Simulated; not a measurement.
Consider a 16-atom cell of Ga(As,Sb) started in the zinc blende structure, site fractions As 0.625, Sb 0.375, short-range order -0.07 in the first shell of the mixed sites (0 is random, a negative value favours unlike neighbours), space group R3m at the end, an ordered arrangement that its symmetry holds. Its start:

```xyz
16
Lattice="0.0000 5.9271 5.9271 5.9263 0.0008 5.9263 5.9271 5.9271 0.0000" Properties=species:S:1:pos:R:3 pbc="T T T"
Ga     0.0087    -0.0087     0.0087
Ga     3.0210     2.9061     0.0741
Ga     2.9571     0.1305     2.9571
Ga     5.7966     2.9700     2.9571
Ga     0.0741     2.9061     3.0210
Ga     3.0210     5.8529     3.0210
Ga     2.9571     2.9700     5.7966
Ga     5.8608     5.9934     5.8608
As     1.4609     1.4836     1.4609
As     4.4435     4.4662     1.4609
As     4.4693     1.4578     4.4693
Sb     7.4306     4.4235     4.4464
As     1.4609     4.4662     4.4435
As     4.4284     7.4257     4.4284
Sb     4.4464     4.4235     7.4306
Sb     7.4306     7.4077     7.4306
```

The mixing enthalpy is taken against the end members in the zinc blende type, relaxed in the same cell and mesh.

Values marked by level come from PBE (plane waves to 420 eV, PAW); HSE06 (plane waves to 420 eV, PAW). Geometries and values that name no level are of the first. Scalar-relativistic, without spin–orbit coupling; with elements this heavy it can move edges by tenths of an eV. Its k-point mesh 4×4×4, Fermi–Dirac width 0.01 eV. HSE06 ran on meshes of its own (3×3×3); its edges and gaps are taken over the mesh and over extra points off it, mostly where PBE has its edges.

```json
[
 {"end member": "GaAs", "weight": "0.625", "volume per atom (Å³)": "23.70", "PBE gap (eV)": "0.16"},
 {"end member": "GaSb", "weight": "0.375", "volume per atom (Å³)": "30.08", "PBE gap (eV)": "0.00"}
]
```

Problem. Predict the alloy's volume, bond lengths, mixing enthalpy and gap.

Solution. 
| Quantity | Result |
|---|---|
| volume per atom | 26.05 Å³ |
| As–Ga bonds | 2.530 Å on average, from 2.468 to 2.586 (20) |
| Ga–Sb bonds | 2.633 Å on average, from 2.604 to 2.661 (12) |
| mixing enthalpy per site of the mixed sublattice | 65 meV |
| departure of the mean lattice parameter from Vegard's line | under 0.15 %, inside the noise of the relaxations |
| PBE gap over the mesh and listed points off it | closed or nearly so |
| HSE06 gap (3×3×3 mesh) | 0.06 eV |
